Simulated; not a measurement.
Base system: Ni3Sn4 (space group C2/m, No. 12; non-magnetic).

```xyz
7
Lattice="6.1536 -2.0498 0.0000 6.1536 2.0498 0.0000 -1.3736 0.0000 5.0899" Properties=species:S:1:pos:R:3 pbc="T T T"
Ni     0.0000     0.0000     0.0000
Ni     8.7361     0.0000     3.3794
Ni     2.1976     0.0000     1.7105
Sn     6.6155     0.0000     1.5928
Sn     4.3182     0.0000     3.4972
Sn     9.9380     0.0000     0.9573
Sn     0.9956     0.0000     4.1326
```

Cartesian axes are those of the cell as printed.

Computed with DFT with PBE, PAW potentials and a 420 eV plane-wave cutoff, scalar-relativistic without spin-orbit coupling, earlier PAW set.

Strains are applied to the cell and any free atomic positions relax; under biaxial strain the out-of-plane vector relaxes too.

One change was made to it. Results:

| quantity | base | after |
|---|---|---|
| pressure (mean of the normal stresses, compression positive) | 0.0 GPa | -2.2 GPa |
| band gap | zero | zero |

Problem. What was done to the base?
(A) biaxial strain −0.19 %, plane normal [001], relaxed out of plane
(B) biaxial strain +3.03 %, plane normal [001], relaxed out of plane
(C) biaxial strain −1.14 %, plane normal [001], relaxed out of plane
(D) uniaxial strain ε_zz = +2.43 %
(E) tensor shear ε_xy = +0.62 %

Solution. D, uniaxial strain ε_zz = +2.43 %. For comparison, the pressure in the other runs: biaxial strain −0.19 %, plane normal [001], relaxed out of plane gives 0.2 GPa; biaxial strain +3.03 %, plane normal [001], relaxed out of plane gives -2.9 GPa; biaxial strain −1.14 %, plane normal [001], relaxed out of plane gives 1.3 GPa; tensor shear ε_xy = +0.62 % gives 0.0 GPa.

Without a gap, meshes like the base's 11×11×8 leave anisotropic stresses uncertain by several tenths of a GPa, and small strain energies with them. Whether these cells are dynamically stable was not tested. Starting moments died away, wholly or in part, for the base; another magnetic solution may exist. All final runs are without spin polarisation.
